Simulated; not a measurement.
Defect: interstitial H in silicon strained by +1.5 % along x and y, z held, charge state +1. Computed with PBE, PAW (plane waves to 420 eV).

64-site cell at the strained lattice (strain from the relaxed PBE one, atoms relaxed), a 2×2×2 k-point mesh shifted by half a step, smearing 0.01 eV, spin-restricted, no finite-size correction. No zero-point or tunnelling terms. The charge state is imposed; whether it is stable for some Fermi level was not computed. Sites that were not tried may lie lower.

Barriers: single points on a 3×3×3 k-point mesh shifted by half a step at the bands' geometries.

Relaxed starting cell (atoms counted from 1):

```xyz
65
Lattice="11.1041 0.0000 0.0000 0.0000 11.1041 0.0000 0.0000 0.0000 10.9400" Properties=species:S:1:pos:R:3 pbc="T T T"
Si     0.2333    -0.2421     2.9776
Si    -0.0071    -0.0021     8.2034
Si    -0.0075     5.5544     2.7376
Si    -0.0017     5.5621     8.1956
Si     5.5398    -0.0024     2.7384
Si     5.5360    -0.0076     8.1991
Si     5.5360     5.5585     2.7428
Si     5.5433     5.5514     8.2065
Si     1.3803     4.1708     1.3771
Si     1.3811     4.1618     6.8406
Si     1.4456     9.6489     1.3485
Si     1.3859     9.7084     6.8518
Si     6.9017     4.1930     1.3530
Si     6.9272     4.1673     6.8326
Si     6.9222     9.7127     1.3780
Si     6.9331     9.7137     6.8411
Si     0.0123     2.8376    -0.0610
Si    -0.0154     2.7753     5.4817
Si    -0.0139     8.3171     0.0021
Si     0.0093     8.2985     5.5001
Si     5.5326     2.7800    -0.0032
Si     5.5422     2.7749     5.4721
Si     5.5431     8.3266     0.0016
Si     5.5512     8.3219     5.4774
Si     1.4413     1.4099     4.1665
Si     1.3798     1.3786     9.5679
Si     1.3862     6.9263     4.1102
Si     1.3814     6.9382     9.5743
Si     6.9223     1.3788     4.1068
Si     6.9023     1.4037     9.5443
Si     6.9321     6.9376     4.1053
Si     6.9281     6.9453     9.5701
Si     2.7768     0.0053     0.0023
Si     2.7996    -0.0204     5.5036
Si     2.7673     5.5502     0.0010
Si     2.7724     5.5439     5.4766
Si     8.2610    -0.0264    -0.0568
Si     8.3182     0.0072     5.4821
Si     8.3144     5.5624    -0.0038
Si     8.3194     5.5513     5.4711
Si     4.1564     4.1621     4.1049
Si     4.1498     4.1661     9.5702
Si     4.1689     9.7074     4.1109
Si     4.1563     9.7138     9.5749
Si     9.7168     4.1712     4.1063
Si     9.6907     4.1967     9.5398
Si     9.6813     9.6572     4.1623
Si     9.7178     9.7133     9.5672
Si     2.7769     2.7752     2.7287
Si     2.7672     2.7736     8.2073
Si     2.8032     8.2913     2.7551
Si     2.7732     8.3217     8.2128
Si     8.2595     2.8348     2.7628
Si     8.3138     2.7810     8.1945
Si     8.3179     8.3164     2.7282
Si     8.3212     8.3275     8.2070
Si     4.1607     1.3863     1.3695
Si     4.1649     1.3914     6.8491
Si     4.1664     6.9269     1.3630
Si     4.1579     6.9366     6.8405
Si     9.4708     1.6237     1.1325
Si     9.7077     1.3870     6.8447
Si     9.7080     6.9339     1.3690
Si     9.7024     6.9318     6.8457
H     -0.6599     0.7000     2.0230
```
Cell charge +1.

End state 1 differs by these moves (Å; atoms that move under 0.08 Å are left out):

| atom | element | Δx | Δy | Δz |
|---|---|---|---|---|
| 1 | Si | -0.18 | 0.22 | -0.18 |
| 11 | Si | -0.05 | 0.06 | 0.01 |
| 15 | Si | -0.05 | -0.06 | 0.01 |
| 37 | Si | -0.18 | -0.22 | -0.18 |
| 61 | Si | 0.48 | 0.00 | 0.48 |
| 65 | H | -1.47 | 0.00 | -1.31 |

Problem. What forward and backward barriers to end state 1 does PBE, PAW give?

Solution. forward 0.51 eV, backward 0.51 eV; at the saddle point atom 65 has neighbours Si at 1.59, 2 Si at 2.02 Å. The saddle point's order was not checked, and it lies on a symmetry element of the cell, where a band can be held.
